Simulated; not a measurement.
```
CELL_PARAMETERS angstrom
     15.50000     0.00000     0.00000
      0.00000    15.50000     0.00000
      0.00000     0.00000    11.28636
ATOMIC_POSITIONS crystal
  C  0.63481 0.53070 0.88060
  C  0.60806 0.58626 0.97655
  C  0.63827 0.49993 0.66631
  C  0.62454 0.56005 0.76226
  C  0.63479 0.53084 0.54798
  C  0.63827 0.50007 0.33369
  C  0.53084 0.63479 0.95202
  C  0.56005 0.62454 0.73774
  C  0.49993 0.63827 0.83369
  C  0.58626 0.60806 0.52345
  C  0.53070 0.63481 0.61940
  C  0.60815 0.58616 0.30917
  C  0.55993 0.62461 0.40512
  C  0.62461 0.55993 0.09488
  C  0.58616 0.60815 0.19083
  C  0.41384 0.60815 0.80917
  C  0.37539 0.55993 0.90512
  C  0.44007 0.62461 0.59488
  C  0.39185 0.58616 0.69083
  C  0.46930 0.63481 0.38060
  C  0.41374 0.60806 0.47655
  C  0.50007 0.63827 0.16631
  C  0.43995 0.62454 0.26226
  C  0.46916 0.63479 0.04798
  C  0.36519 0.46930 0.88060
  C  0.39194 0.41374 0.97655
  C  0.36173 0.50007 0.66631
  C  0.37546 0.43995 0.76226
  C  0.36521 0.53084 0.45202
  C  0.36521 0.46916 0.54798
  C  0.37546 0.56005 0.23774
  C  0.36173 0.49993 0.33369
  C  0.39194 0.58626 0.02345
  C  0.36519 0.53070 0.11940
  C  0.46916 0.36521 0.95202
  C  0.43995 0.37546 0.73774
  C  0.50007 0.36173 0.83369
  C  0.41374 0.39194 0.52345
  C  0.46930 0.36519 0.61940
  C  0.39185 0.41384 0.30917
  C  0.44007 0.37539 0.40512
  C  0.37539 0.44007 0.09488
  C  0.41384 0.39185 0.19083
  C  0.58616 0.39185 0.80917
  C  0.62461 0.44007 0.90512
  C  0.55993 0.37539 0.59488
  C  0.60815 0.41384 0.69083
  C  0.53070 0.36519 0.38060
  C  0.58626 0.39194 0.47655
  C  0.49993 0.36173 0.16631
  C  0.56005 0.37546 0.26226
  C  0.53084 0.36521 0.04798
  C  0.63479 0.46916 0.45202
  C  0.62454 0.43995 0.23774
  C  0.60806 0.41374 0.02345
  C  0.63481 0.46930 0.11940
```

Level of theory: PBE (plane waves to 420 eV, PAW). Mesh 1×1×6. No spin polarisation. One-dimensional cell, images about 11 Å apart. An idealised model, rolled from the flat sheet. Only distortions within the start's symmetry and period were free.

Tabulate the two highest filled and two lowest empty levels along the axis, from the valence top.


```
k (2π/c)  v2 (eV)  v1 (eV)  c1 (eV)  c2 (eV)
--------  -------  -------  -------  -------
0.000       -0.03    -0.03     1.18     1.18
0.042       -0.06    -0.01     1.11     1.14
0.083       -0.11     0.00     0.99     1.13
0.125       -0.17     0.00     0.88     1.13
0.167       -0.23    -0.01     0.77     1.16
0.208       -0.31    -0.03     0.66     1.20
0.250       -0.40    -0.05     0.56     1.26
0.292       -0.43    -0.08     0.47     1.33
0.333       -0.40    -0.11     0.38     1.41
0.375       -0.36    -0.14     0.32     1.49
0.417       -0.33    -0.18     0.26     1.58
0.458       -0.29    -0.21     0.23     1.68
0.500       -0.25    -0.25     0.22     1.77
```
